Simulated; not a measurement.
Band offset of SrTiO3/SrZrO3 (001) on SrTiO3 by the potential line-up, from a (001) superlattice of 4 unit cells of SrTiO3 and 4 of SrZrO3 (both in the cubic perovskite type), in-plane lattice that of SrTiO3; the last plane of SrZrO3 is replaced by that of SrTiO3, so both interfaces are alike; the cell holds Sr8O24Ti5Zr3 (SrZrO3 held in this type, which need not be the stable form; untilted and non-polar, as the cell's symmetry holds it, where a distortion can lie lower). The bulk edges of SrZrO3 are those of a tetragonal cell strongly compressed in-plane to the lattice of SrTiO3 (a = 3.936 Å, c relaxed to 4.305 Å), not of free cubic SrZrO3. Offsets are the edge of SrZrO3 less that of SrTiO3.

Values marked by level come from PBE (plane waves to 420 eV, PAW); HSE06 (plane waves to 420 eV, PAW). Geometries and values that name no level are of the first. Scalar-relativistic, without spin–orbit coupling; the runs are not spin-polarised; PBE gaps are too small against experiment. Its k-point mesh 6×6×1, Fermi–Dirac width 0.01 eV. HSE06 ran on meshes of its own (5×5×5); its edges and gaps are taken over the mesh and over extra points off it, mostly where PBE has its edges.

| quantity (eV) | SrTiO3 | SrZrO3 |
|---|---|---|
| valence edge over the bulk's mean potential (HSE06) | 4.827 | 5.244 |
| conduction edge over the same (HSE06) | 8.103 | 10.067 |

In the superlattice the mean electrostatic potential energy in SrZrO3 lies -0.480 eV against that in SrTiO3 (PBE).

Problem. Work out the offsets.

Solution. Valence: 5.244 − (4.827) + (-0.480) = -0.06 eV. Conduction: 10.067 − (8.103) + (-0.480) = +1.48 eV.
